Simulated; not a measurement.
Input and output of a self-consistent single point for SrGe2Ru2 (I4mm, 5 atoms in the cell) (unnamed code).

Computed with LDA (PW92), default PAW files made with PBE (plane waves; the unnamed code).

The change in words: lattice scaled by 0.98; kpoints.mp_grid.grid: 8 8 8 → 5 5 5; scf.occupations.width: 0.0073 Ry → 0.0037 Ry. Reference geometry:
```
Sr(GeRu)2
1.0
   -2.15004     2.15004     5.14129
    2.15004    -2.15004     5.14129
    2.15004     2.15004    -5.14129
Sr Ge Ru
1 2 2
Direct
  0.00486   0.00486   0.00000
  0.64218   0.64218   0.00000
  0.35782   0.35782   0.00000
  0.75000   0.25000   0.50000
  0.25000   0.75000   0.50000
```

Reference input (self-consistent single point, DFT, LDA (PW92), plane waves, default PAW files made with PBE): basis.ecutwfc = 30.9 Ry; kpoints.mp_grid.grid = 8 8 8; hamiltonian.xc = lda; hamiltonian.pseudopotentials = {kind: paw} (the program's default PAW files); scf.occupations.method = fermi_dirac; scf.occupations.width = 0.0073 Ry. This run's input differs from it in these lines:

Unnamed-code input:
```diff
@@ -2,5 +2,5 @@
   lattice:
-    - [-2.150036, 2.150036, 5.141289]
-    - [2.150036, -2.150036, 5.141289]
-    - [2.150036, 2.150036, -5.141289]
+    - [-2.107035, 2.107035, 5.038463]
+    - [2.107035, -2.107035, 5.038463]
+    - [2.107035, 2.107035, -5.038463]
   atoms:
@@ -15,3 +15,3 @@
   mp_grid:
-    grid: [8, 8, 8]
+    grid: [5, 5, 5]
 hamiltonian:
@@ -23,3 +23,3 @@
     method: fermi_dirac
-    width: 0.0073 Ry
+    width: 0.0037 Ry
 output:
```

Output, abridged:

```
SCF iter   1: F=—  HF=-23394.866220 eV  |F-HF|=—  |Δ(HF+E_count)|=         —  Δρ=6.66e-3  dr2=3.04e-2  ethr=1.77e-3  ⟨swp⟩=6.9  Hψ=3102  notcnv=0  defer=1
all-band conjugate gradients solve this SCF's bands
preconditioner: auto → Kerker (q_TF=auto, 2.619 Å⁻¹)
SCF iter   2: F=—  HF=-23394.864442 eV  |F-HF|=—  |Δ(HF+E_count)|=   1.78e-3  Δρ=4.00e-3  dr2=1.47e-2  ethr=4.35e-5  ⟨swp⟩=2.9  Hψ=1435  notcnv=0  defer=6
   [... lines left out ...]
SCF iter   5: F=—  HF=-23394.861215 eV  |F-HF|=—  |Δ(HF+E_count)|=   7.82e-5  Δρ=2.09e-4  dr2=7.87e-5  ethr=8.32e-7  ⟨swp⟩=2.0  Hψ=1182  notcnv=0  defer=6
SCF iter   6: F=—  HF=-23394.861186 eV  |F-HF|=—  |Δ(HF+E_count)|=   2.87e-5  Δρ=7.76e-5  dr2=1.53e-5  ethr=1.12e-7  ⟨swp⟩=2.0  Hψ=1173  notcnv=0  defer=6
SCF iter   7: F=—  HF=-23394.861183 eV  |F-HF|=—  |Δ(HF+E_count)|=   2.95e-6  Δρ=2.07e-5  dr2=9.33e-7  ethr=2.19e-8  ⟨swp⟩=2.0  Hψ=872  notcnv=0  defer=6
SCF iter   8: F=-23394.861183 eV  HF=-23394.861183 eV  |F-HF|=8.73e-8  |Δ(HF+E_count)|=   1.11e-7  Δρ=7.18e-6  dr2=9.91e-8  ethr=1.43e-10  ⟨swp⟩=7.8  Hψ=3684  notcnv=0
SCF 1 converged in 8 iterations: F = -23394.861183 eV  dr2 = 9.91e-8
Free energy (F): -23394.861183 eV
Internal energy: -23394.849019 eV  (E = F + TS)
E sigma→0 (E₀):  -23394.855101 eV
Entropy (-TS):   -0.012164 eV (-2.433 meV/atom)
Fermi energy:    14.443008 eV
--- Forces (eV/Å), atoms counted from 1 ---
  atom   1  Sr     0.00000000    -0.00000000    -0.22945844
  atom   2  Ge     0.00000000     0.00000000    -0.65683379
  atom   3  Ge    -0.00000000    -0.00000000     0.74619053
  atom   4  Ru     0.00000000     0.00000000     0.07005090
  atom   5  Ru    -0.00000000    -0.00000000     0.07005090
--- Stress (GPa, compression-positive) ---
        5.745799       0.000000      -0.000000
        0.000000       5.745799      -0.000000
       -0.000000       0.000000       3.334469
  P = ⅓ Tr σ = 4.9420 GPa (49.420 kbar)
  The stress holds the Pulay correction. Without it, at fixed plane waves, as pw.x and ABINIT print it: P = 4.9123 GPa
```

The run converged in 8 iterations. Against the reference run the free energy rises by 4.9 meV/atom. That rise reflects the narrower smearing, with -TS going from -0.075 to -0.012 eV per cell: the energy extrapolated to zero smearing falls slightly, from -23394.848 to -23394.855 eV. The mesh changes too, so neither difference is the energy of compression alone. The pressure goes from -3.70 to 4.94 GPa and the largest force goes from 0.181 to 0.746 eV/Å.

The starting cell comes from a database of computed structures (which also holds hypothetical and non-ambient phases and stackings), without a prior relaxation at this level. Its lattice was rescaled by up to half a per cent. One atom was moved a little off its site on purpose. For this run, on top of that: lattice scaled by 0.98. Spin polarisation is off. With a pressure of about 5 GPa the cell is away from its equilibrium volume at this level. The unnamed code's pressure includes its estimate of the finite-basis (Pulay) stress.
